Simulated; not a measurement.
DFT, PBE, plane waves, the program's default PAW files: SnTe, atoms displaced (from the phase in space group 225, mp-1883), 2 atoms. Basis and mesh were picked for this test and aren't claimed converged.

```yaml
cell: 4.51, 4.51, 4.51 Å; 60, 60, 60°
distance_to_the_nearest_atom: 3.15 to 3.15 Å
task: single point
k mesh: 6×6×6
hamiltonian.xc: pbe
kind_of_files: paw
scf.occupations.method: fermi_dirac
scf.occupations.width: 0.05 eV
output.forces: true
binding of workers (--pin): off
k-point pools (--kpoint-pools): 1
memory maximum (--max-ram): 8GiB
accuracy: medium (default)
basis.precision: auto (default)
basis.xc_grid: 2 (default)
scf.eigensolver.kind: auto (default)
scf.mixing.algorithm: auto (default)
scf.mixing.preconditioner: auto (default)
scf.convergence.dr2_threshold: 1e-07 (default)
scf.lower_state_search: light (default)
k-points after symmetry: 112
bands_at_the_start: 19
electrons: 30
plane waves at Γ: 1243
cutoff (eV): 420
FFT grid: 32×32×32
symmetry_operations: 1
```

One run each. The counts of a restarted run leave out the earlier run.

All on 4 threads. Base settings, kept where nothing else is said: earlier_run = none (default) (scf.initial_density.chi_scale, scf.initial_density.normalization, checkpoint.read, checkpoint.density_extrapolation, kpoints.initial_grid not set). The settings tried:
- checkpoint.read = first.ck, earlier_run = first_atom_moved_ang=0 orbitals_saved=false kpoints.mp_grid.grid=3×3×3
- checkpoint.read = first.ck, earlier_run = first_atom_moved_ang=0.03 orbitals_saved=true, checkpoint.density_extrapolation = none
- checkpoint.read = first.ck, earlier_run = first_atom_moved_ang=0 orbitals_saved=false hamiltonian.xc=lda
- checkpoint.read = first.ck, earlier_run = first_atom_moved_ang=0.1 orbitals_saved=false
- the base settings
- scf.initial_density.chi_scale = 0, scf.initial_density.normalization = cell
- checkpoint.read = first.ck, earlier_run = first_atom_moved_ang=0.1 orbitals_saved=false, checkpoint.density_extrapolation = follow_atoms
- checkpoint.read = first.ck, earlier_run = first_atom_moved_ang=0 orbitals_saved=true scf.convergence.dr2_threshold=0.001
- scf.initial_density.chi_scale = 0.1
- checkpoint.read = first.ck, earlier_run = first_atom_moved_ang=0 orbitals_saved=false scf.convergence.dr2_threshold=0.001
- checkpoint.read = first.ck, earlier_run = first_atom_moved_ang=0.1 orbitals_saved=false, checkpoint.density_extrapolation = none
- checkpoint.read = first.ck, earlier_run = first_atom_moved_ang=0.3 orbitals_saved=false
- checkpoint.read = first.ck, earlier_run = first_atom_moved_ang=0.03 orbitals_saved=false
- kpoints.initial_grid = auto

Question: Name the extremes by SCF iterations (all cycles of the run, searches included): fewest, most, and any that don't converge.

Answer: Fewest SCF iterations (all cycles of the run, searches included), with those close behind: checkpoint.read = first.ck, earlier_run = first_atom_moved_ang=0 orbitals_saved=false scf.convergence.dr2_threshold=0.001 (2); checkpoint.read = first.ck, earlier_run = first_atom_moved_ang=0 orbitals_saved=true scf.convergence.dr2_threshold=0.001 (2); checkpoint.read = first.ck, earlier_run = first_atom_moved_ang=0.03 orbitals_saved=false (4). Most among those that reach the base run's result: kpoints.initial_grid = auto (12); checkpoint.read = first.ck, earlier_run = first_atom_moved_ang=0.1 orbitals_saved=false, checkpoint.density_extrapolation = none (9). All converged.

```
setting                                                                                                                                   SCF iterations (all cycles of the run, searches included)  applications of H to a band        end
----------------------------------------------------------------------------------------------------------------------------------------  ---------------------------------------------------------  ---------------------------  ---------
checkpoint.read = first.ck, earlier_run = first_atom_moved_ang=0 orbitals_saved=false scf.convergence.dr2_threshold=0.001                                                                         2                        26695  converged
checkpoint.read = first.ck, earlier_run = first_atom_moved_ang=0 orbitals_saved=true scf.convergence.dr2_threshold=0.001                                                                          2                        16492  converged
checkpoint.read = first.ck, earlier_run = first_atom_moved_ang=0.03 orbitals_saved=false                                                                                                          4                        30846  converged
the base settings                                                                                                                                                                                 6                        37604  converged
checkpoint.read = first.ck, earlier_run = first_atom_moved_ang=0.1 orbitals_saved=false                                                                                                           6                        36494  converged
checkpoint.read = first.ck, earlier_run = first_atom_moved_ang=0.1 orbitals_saved=false, checkpoint.density_extrapolation = follow_atoms                                                          6                        36494  converged
checkpoint.read = first.ck, earlier_run = first_atom_moved_ang=0 orbitals_saved=false kpoints.mp_grid.grid=3×3×3                                                                                  6                        35559  converged
scf.initial_density.chi_scale = 0.1                                                                                                                                                               7                        36650  converged
checkpoint.read = first.ck, earlier_run = first_atom_moved_ang=0.3 orbitals_saved=false                                                                                                           7                        37138  converged
checkpoint.read = first.ck, earlier_run = first_atom_moved_ang=0 orbitals_saved=false hamiltonian.xc=lda                                                                                          7                        42549  converged
scf.initial_density.chi_scale = 0, scf.initial_density.normalization = cell                                                                                                                       8                        39224  converged
checkpoint.read = first.ck, earlier_run = first_atom_moved_ang=0.03 orbitals_saved=true, checkpoint.density_extrapolation = none                                                                  8                        43624  converged
checkpoint.read = first.ck, earlier_run = first_atom_moved_ang=0.1 orbitals_saved=false, checkpoint.density_extrapolation = none                                                                  9                        56546  converged
kpoints.initial_grid = auto                                                                                                                                                                      12                        39975  converged
```

Keys are those of the program.
